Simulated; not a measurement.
Starting geometry of a relaxation of a model of amorphous silicon nitride (Si₃₆N₄₈), as a machine-learned potential (CHGNet) left it. It is a model cell: composition and starting density were chosen by hand, and all elements were melted together.

```
N4Si3
1.0
    9.79232     0.00000     0.00000
    0.00000     9.79232     0.00000
    0.00000     0.00000     9.79232
Si N
36 48
Direct
  0.09568   0.51603   0.83117
  0.40429   0.12930   0.02145
  0.69058   0.07414   0.89004
  0.33677   0.92937   0.23160
  0.89870   0.88132   0.02174
  0.47003   0.95983   0.51785
  0.80173   0.58230   0.77724
  0.91018   0.55128   0.07169
  0.00411   0.89710   0.47690
  0.57492   0.46622   0.61155
  0.36569   0.25538   0.50553
  0.31335   0.51873   0.65695
  0.20778   0.50869   0.09903
  0.56015   0.87242   0.99878
  0.17016   0.65881   0.37382
  0.46873   0.40531   0.21304
  0.52323   0.12819   0.32039
  0.31147   0.75127   0.89677
  0.10589   0.69294   0.65728
  0.67764   0.24138   0.11947
  0.39264   0.69829   0.18515
  0.89325   0.68726   0.27194
  0.17908   0.33998   0.27630
  0.77537   0.10886   0.55600
  0.94106   0.12909   0.25296
  0.68233   0.39702   0.92126
  0.05830   0.18721   0.51258
  0.80318   0.38346   0.36964
  0.82295   0.88826   0.72610
  0.54537   0.74737   0.72788
  0.39748   0.03382   0.77063
  0.70005   0.87299   0.43061
  0.18705   0.22944   0.79841
  0.10860   0.10630   0.07403
  0.09996   0.98130   0.78153
  0.60808   0.64347   0.37790
  0.83651   0.91826   0.54010
  0.18954   0.39737   0.75031
  0.06685   0.23548   0.19138
  0.27389   0.77555   0.29217
  0.79383   0.53130   0.94732
  0.19677   0.27671   0.44082
  0.59320   0.39261   0.08502
  0.95501   0.89053   0.84910
  0.39578   0.01664   0.36623
  0.74117   0.22831   0.95481
  0.41923   0.38615   0.60235
  0.54536   0.12915   0.14728
  0.40228   0.10975   0.60037
  0.87609   0.25756   0.51468
  0.48512   0.90263   0.68109
  0.92787   0.72518   0.10309
  0.29704   0.64845   0.04597
  0.72904   0.92466   0.98940
  0.27259   0.04609   0.11533
  0.47524   0.84744   0.14915
  0.86794   0.50920   0.24744
  0.08626   0.86233   0.62686
  0.49277   0.74580   0.89728
  0.01345   0.74656   0.38427
  0.96713   0.00736   0.12623
  0.68953   0.43958   0.74527
  0.67814   0.49049   0.45844
  0.73967   0.75096   0.31391
  0.55380   0.79046   0.46817
  0.78875   0.23640   0.25754
  0.20187   0.60571   0.53728
  0.34936   0.19174   0.86416
  0.97117   0.59026   0.72613
  0.26261   0.91707   0.84265
  0.21675   0.64625   0.79098
  0.01778   0.05441   0.39882
  0.74691   0.05501   0.72544
  0.48730   0.57579   0.26610
  0.15686   0.51882   0.26920
  0.10953   0.12975   0.66686
  0.30837   0.36213   0.14269
  0.51676   0.02820   0.91433
  0.06236   0.48985   0.00077
  0.64418   0.05083   0.43835
  0.72690   0.73813   0.73296
  0.08732   0.13345   0.90727
  0.47513   0.60489   0.66231
  0.47468   0.29053   0.35730
```

Calculation: PBE, scalar-relativistic without spin-orbit coupling (plane waves to 420 eV, PAW). Sampling: the zone centre alone; Fermi-Dirac width 0.02 eV; no spin polarisation. The cell may change its volume and shape.

Bonds are counted up to Si-Si 2.60 Å, Si-N 2.30 Å, N-N 1.70 Å. Two cations that share two anions don't count as bonded, nor two that share one unless they lie closer than Si-Si 2.38 Å.

Q: What does the relaxation do?

A: The energy falls by 30 meV/atom in 16 steps, and the largest force component goes from 1.16 to 0.012 eV/Å. The calculation finished and met its thresholds. The volume changes by +2.2 %, to 959.6 Å³ (the energy change holds a step of up to some meV/atom where a fresh plane-wave basis is taken at the new cell). Stress components of up to 0.0 GPa stay. Mean coordination at one set of cut-offs (metal atoms count anions alone where O, N, F or Cl are present): Si 4.11 to 4.08, N 3.08 to 3.06. A later run seeded with moments lost them.

Q: How do the atoms move (Å, apart from the cell's own change and a common shift)?

A: 
| atom | dx | dy | dz |
|---|---|---|---|
| N82 | -0.14 | 0.70 | 0.19 |
| Si35 | 0.08 | -0.26 | -0.25 |
| Si34 | -0.01 | 0.25 | 0.01 |
| N77 | -0.04 | 0.19 | 0.13 |
| Si2 | 0.00 | -0.14 | -0.15 |
| N68 | -0.02 | -0.12 | -0.16 |
| Si13 | -0.05 | 0.16 | 0.08 |
| N83 | 0.03 | -0.08 | 0.13 |
| N58 | 0.09 | -0.06 | -0.10 |
| N46 | -0.15 | -0.01 | 0.00 |
| N51 | -0.05 | -0.13 | -0.01 |
| Si30 | 0.02 | -0.09 | 0.11 |
| N53 | -0.04 | 0.13 | 0.05 |
| N50 | 0.02 | -0.07 | -0.11 |
| N79 | 0.02 | 0.11 | 0.06 |
| N39 | 0.02 | 0.06 | 0.11 |
| Si5 | 0.07 | 0.10 | 0.01 |
| N47 | 0.03 | 0.01 | -0.12 |
| Si29 | -0.06 | 0.01 | 0.11 |
| N49 | 0.06 | -0.06 | -0.09 |
| N48 | -0.11 | -0.03 | -0.04 |
| N55 | -0.05 | 0.03 | -0.10 |
| N76 | 0.02 | -0.07 | 0.09 |
| N61 | -0.01 | 0.12 | -0.01 |
| Si19 | 0.06 | -0.08 | -0.06 |
| Si17 | -0.09 | -0.05 | -0.05 |
| Si1 | 0.07 | -0.07 | 0.06 |
| N45 | -0.07 | -0.09 | -0.04 |
| N38 | 0.10 | 0.05 | 0.02 |
| Si6 | -0.07 | -0.09 | 0.00 |
| N65 | -0.05 | -0.07 | -0.06 |
| N75 | -0.08 | 0.05 | 0.04 |
| N41 | 0.08 | -0.06 | 0.04 |
| Si31 | 0.02 | -0.04 | -0.09 |
| Si24 | 0.00 | -0.08 | -0.06 |
| Si20 | -0.07 | -0.07 | -0.01 |
| N64 | 0.03 | 0.05 | 0.08 |
| N44 | 0.05 | 0.08 | -0.01 |
| N54 | 0.05 | -0.02 | -0.07 |
| Si12 | 0.05 | -0.07 | -0.02 |
| N84 | 0.03 | -0.07 | -0.05 |
| N59 | 0.03 | -0.04 | 0.07 |
| N81 | 0.01 | -0.03 | 0.08 |
| Si9 | -0.06 | -0.06 | -0.02 |
| N78 | 0.02 | -0.05 | -0.07 |
| Si7 | 0.08 | -0.03 | 0.02 |
| Si11 | 0.07 | 0.01 | -0.04 |
| Si8 | 0.05 | 0.04 | 0.05 |
| N80 | -0.03 | -0.06 | -0.04 |
| N37 | -0.03 | -0.02 | 0.07 |
| Si23 | 0.00 | 0.04 | 0.06 |
| N70 | 0.01 | -0.02 | -0.07 |
| N57 | -0.01 | 0.03 | 0.07 |
| N56 | -0.02 | 0.05 | -0.05 |
| Si26 | 0.02 | 0.04 | 0.06 |
| N42 | 0.02 | 0.00 | 0.07 |
| N62 | 0.02 | 0.03 | 0.06 |
| Si27 | 0.02 | -0.06 | 0.02 |
| Si3 | 0.01 | 0.04 | -0.05 |
| Si33 | -0.03 | 0.03 | 0.05 |
| N69 | 0.05 | -0.03 | 0.03 |
| Si32 | -0.05 | -0.03 | 0.03 |
| N40 | 0.00 | -0.03 | -0.06 |
| Si14 | 0.03 | -0.05 | -0.01 |
| Si28 | -0.04 | -0.04 | 0.00 |
| Si22 | -0.03 | 0.02 | 0.05 |
| Si4 | -0.03 | 0.01 | -0.05 |
| N67 | 0.06 | 0.00 | 0.00 |
| N52 | -0.01 | 0.04 | 0.04 |
| N66 | -0.02 | -0.02 | -0.05 |
| Si16 | 0.01 | 0.04 | -0.03 |
| N63 | 0.02 | -0.01 | 0.05 |
| Si18 | 0.03 | -0.02 | -0.04 |
| N72 | -0.02 | -0.01 | 0.05 |
| Si10 | 0.01 | 0.01 | 0.04 |
| N60 | -0.02 | -0.01 | 0.04 |
| N74 | 0.04 | 0.00 | -0.02 |
| N73 | -0.03 | 0.00 | -0.03 |
| N71 | 0.04 | 0.00 | 0.01 |
| Si21 | -0.01 | 0.03 | 0.01 |
| N43 | -0.02 | -0.01 | -0.01 |
| Si25 | -0.01 | 0.03 | -0.01 |
| Si15 | -0.02 | 0.00 | -0.01 |
| Si36 | 0.00 | -0.01 | 0.00 |
